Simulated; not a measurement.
Gd2O3, pressure series

The reference is Gd2O3 (space group P-3m1, No. 164; a = 3.702 Å, c = 5.835 Å; ferromagnetic; a cell from a computed database, its experimental status unchecked).

Cell and atoms are relaxed at each pressure.

All numbers come from plane-wave PAW DFT at the PBEsol level (unnamed code 420 eV), no spin-orbit coupling, earlier PAW set.

```json
[
 {"pressure (GPa)": "-2", "volume per atom (Å³/atom)": "14.057"},
 {"pressure (GPa)": "-1", "volume per atom (Å³/atom)": "13.952"},
 {"pressure (GPa)": "0", "volume per atom (Å³/atom)": "13.852"},
 {"pressure (GPa)": "0.9", "volume per atom (Å³/atom)": "13.764"},
 {"pressure (GPa)": "2.1", "volume per atom (Å³/atom)": "13.651"},
 {"pressure (GPa)": "4.5", "volume per atom (Å³/atom)": "13.439"},
 {"pressure (GPa)": "9", "volume per atom (Å³/atom)": "?"},
 {"pressure (GPa)": "22.5", "volume per atom (Å³/atom)": "12.211"}
]
```

Fit the third-order Birch–Murnaghan form P(V) = (3B₀/2)[(V₀/V)^(7/3) − (V₀/V)^(5/3)]·[1 + (3/4)(B₀′ − 4)((V₀/V)^(2/3) − 1)] (squares taken in P) to the rows shown and predict the withheld row.

Least squares on the printed values gives V₀ = 13.852 Å³/atom, B₀ = 140 GPa, B₀′ = 3.8; this predicts 13.078 Å³/atom, and the run gives 13.078 Å³/atom, in agreement.

The magnetic state is the one reached from the starting moments; the real material's order can differ, and small cells can't hold many antiferromagnetic ones. The state of the 4f shell was not checked for lower solutions. Load acts through the strain it causes; cell and atoms are relaxed under it. Whether these cells are dynamically stable was not tested. Competing high-pressure phases were not computed.
